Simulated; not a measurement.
Consider InPd in the CsCl type structure (space group Pm-3m, No. 221; a = 3.2480 Å; relaxed with 0.1 eV smearing).

Structures relaxed with PBEsol (PAW; 420 eV plane waves; no spin-orbit coupling).

Base:

Simulated powder pattern, Cu Kα, λ = 1.54184 Å (kinematic, ideal powder, no thermal factors, no anomalous dispersion; the 14 strongest lines at most, above 2 %, up to 2θ = 90°):

```tsv
2θ (°)	I/Imax (%)	hkl
39.23	100	(110)
56.68	16	(200)
71.10	32	(211)
84.34	10	(220)
```

Perturbation: an isotropic linear strain of −2.50 %, atoms relaxed at fixed cell.

After the change:

Simulated powder pattern, Cu Kα, λ = 1.54184 Å (kinematic, ideal powder, no thermal factors, no anomalous dispersion; the 14 strongest lines at most, above 2 %, up to 2θ = 90°):

```tsv
2θ (°)	d (Å)	I/Imax (%)	hkl
40.27	2.239	100	(110)
58.27	1.583	16	(200)
73.21	1.293	32	(211)
87.03	1.120	10	(220)
```

The indices refer to the base's conventional cell; one index is shown for lines that coincide.

Stability against distortions was not tested. The final runs are not spin-polarised.
